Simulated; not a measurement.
The parent structure is SnS2 in the CdI2 type structure (space group P-3m1, No. 164; layered, stacked along the Cartesian z axis).

```
SnS2
1.0
    3.66945     0.00000     0.00000
   -1.83473     3.17784     0.00000
    0.00000     0.00000     5.80763
Sn S
1 2
Direct
  0.00000   0.00000   0.00000
  0.33333   0.66667   0.25455
  0.66667   0.33333   0.74545
```

Cartesian axes are those of the cell as printed.

The values are results of PBE-D3(BJ) (plane waves to 420 eV, PAW, scalar-relativistic without spin-orbit coupling), earlier PAW set, not measurements.

For the base:

| Quantity | Value |
|---|---|
| Gap character | indirect, K–Γ (87 % along) → k = (0, 0.400, 1/3) in the run's primitive reciprocal basis |

Now apply this change: compressive biaxial strain of 4.91 % in the plane normal to [001], as in epitaxy on a mismatched substrate; the out-of-plane cell vector and the atoms relax.

Q: What happens to the gap character and in-plane stress?

A: The gap stays indirect, but its band edges move: k = (0, 0.100, 0.167) in the run's primitive reciprocal basis → L–M (17 % along) (base: indirect, K–Γ (87 % along) → k = (0, 0.400, 1/3) in the run's primitive reciprocal basis); the mean in-plane stress (compression positive) is +8.9 GPa.

The two runs set the cell differently, so their k coordinates can't be compared directly. The base's refer to the printed cell. In the strained run the second cell vector points along the sum of the first two printed ones, and S sits at (0.33333, 0.33333, 0.25583) and (0.66667, 0.66667, 0.74417), with Sn at the origin.

Arrows run from the valence band maximum to the conduction band minimum. The edges were sought on a Γ-centred 10×10×6 mesh and along symmetry lines, so those given as k = (…) are mesh points, located only to within the mesh spacing.

Stability against distortions was not tested.

The program is a first-principles code.
